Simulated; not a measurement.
Consider a periodic stack without vacuum, hcp Ti (1 0 0) on germanium (0 0 1), 2 H added to 5 surface sites at each interface (film strained to the substrate, faces as cut): substrate slab Ge60, film Ti48H4, surface cells [[0, -1], [5, 1]] and [[2, 0], [3, 3]], film strained by -2.0 and +3.2 %, faces Ge/Ge and Ti/Ti as cut (like faces can put a slab off its formula). Its start:

```
Ti12Ge15H
1.0
    5.76000     0.00000     0.01322
    8.64000    14.40000     0.03920
    2.22193     0.76535    25.93701
Ge Ti H
60 48 4
Cartesian
 14.76643  13.96289   1.41030
  2.58185   2.11416   0.83032
  5.64177   6.41572   0.88346
  9.19149   9.85312   1.42019
 11.89187  12.68785   0.41091
  0.53638   2.42174  -0.75705
  4.42867   3.92935   0.21480
  8.08231   7.58738   0.21145
 10.95380   8.58109  -0.50545
 14.12671  12.64643  -0.83955
 11.80094  14.35167   4.01920
  5.84833   2.86455   3.74775
  8.75336   5.81731   3.83176
  5.95782   8.76115   3.83122
  8.66717  11.32706   3.93985
  4.52518   1.23889   2.31414
  7.11784   4.54974   2.44688
  9.92346   7.61773   2.54337
  6.73205  10.56173   2.20193
 10.59600  12.54167   2.76016
 14.73776  14.42795   6.82045
  3.04137   2.90050   6.68048
  5.90131   5.79809   6.65012
  8.81729   8.65417   6.81226
 11.75648  11.53502   6.83127
  1.62549   1.48287   5.19979
  4.44901   4.33633   5.21834
  7.36943   7.28067   5.28424
 10.28486  10.07879   5.41521
 13.27037  12.96572   5.45008
 11.81825  14.42406   9.67822
  5.97736   2.84738   9.54035
  8.73562   5.85002   9.53008
 11.67370   8.73833   9.70584
  8.88088  11.54507   9.75947
  4.53887   1.45173   8.10017
  7.33548   4.36263   8.08937
 10.31220   7.24185   8.19975
  7.42773  10.12723   8.29099
 10.35336  12.95747   8.31039
 14.81596  14.34933  12.73809
  3.28152   2.74586  12.48189
  5.91671   5.71988  12.17578
  8.83001   8.62813  12.70813
 11.68764  11.77003  12.64388
  7.40255   1.39734  11.06349
  4.36387   4.25381  10.81215
  7.43342   7.33983  11.06127
 10.26769  10.12314  11.27292
 13.25713  13.05511  11.17389
 10.94476  14.75024  15.94030
  5.97151   1.89312  15.13120
  8.14160   5.41901  15.56986
 11.82942   7.11545  15.14760
  8.22001  10.77851  15.92751
  4.05612   0.41710  14.16141
  6.71547   3.70669  13.34173
  9.83929   6.28283  13.86214
  6.67424   9.75867  13.93114
  9.47461  12.12223  13.92996
  5.52844   4.42673  15.71804
  2.81095   2.85820  14.99235
  8.52182   8.19122  15.19914
  5.64331   9.45769  16.28759
 11.77288  12.33860  15.26225
  8.61444  13.55494  15.97353
  4.24164   6.66943  17.06289
  6.98364   6.81100  17.54445
  7.04172  11.59879  18.14749
  9.91056  11.61246  17.92706
  1.19728   1.96027  17.57948
  4.21894   1.74264  17.11210
  5.43505   4.06141  18.54869
  8.49983   4.19078  17.85550
  8.48187   9.09531  17.95595
 10.96604   8.84230  18.85216
 11.38074  13.95449  18.43021
 14.22065  14.08380  18.76016
  8.73337   6.74328  19.63711
  5.57704   6.28362  19.88491
 11.37772  11.02877  20.49533
  8.70989  11.13070  20.31496
  7.21517   1.74099  20.22142
  4.24767   1.83649  19.93473
  8.93986   4.34056  20.68279
  6.01778   3.91297  21.42145
 12.96568   8.99024  20.46428
  9.85866   8.59241  21.38214
 15.64178  13.39822  20.84971
 12.81926  13.34489  20.98971
  7.16699   6.90103  21.93515
 10.27736   5.96505  22.56431
 10.82697  11.77674  22.94977
 13.93121  10.41907  23.00376
  5.51108   1.33335  22.45682
  8.56802   2.55808  22.60238
  7.79518   4.95507  23.50772
  5.19427   3.66408  24.11315
 11.25171   9.25262  23.58664
  8.86252   7.71812  24.08243
 14.14728  13.29719  23.59267
 11.20943  14.51674  22.78998
  6.14575   6.81283  24.80803
  9.59286   5.49324  25.88892
  9.53379  10.96847  25.56368
 12.46761  11.79403  25.26797
  3.92093   0.83774  25.10089
  6.65917   1.41624  25.39701
 11.38410  11.37544  16.88035
  6.92959   5.25274  18.63331
 12.64656   7.88416  23.35830
 12.86357  11.91722  23.17181
```

The start was prepared with a machine-learned potential, and the result is one local minimum, with the in-plane cell held and forces under 0.04 eV/Å; the film can end far from its bulk form.

Method: PBE (plane waves to 420 eV, PAW). No spin–orbit coupling; the runs are not spin-polarised; PBE gaps are too small against experiment. Its k-point mesh 5×2×1, Fermi–Dirac width 0.05 eV.

**Question.** Predict the relaxed stack's period along the normal, the gaps between the outermost planes at the two interfaces, and the number and mean length of the Ge–Ti contacts within 1.22 times the sum of covalent radii.

**Answer.** 
* **period**: 26.81 Å
* **gaps between the outermost planes at the two interfaces**: -1.72 and -1.81 Å (negative: the outermost atoms of the two sides interpenetrate)
* **Ge–Ti contacts across the interfaces within 1.22 times the sum of covalent radii**: 101, mean 2.80 Å
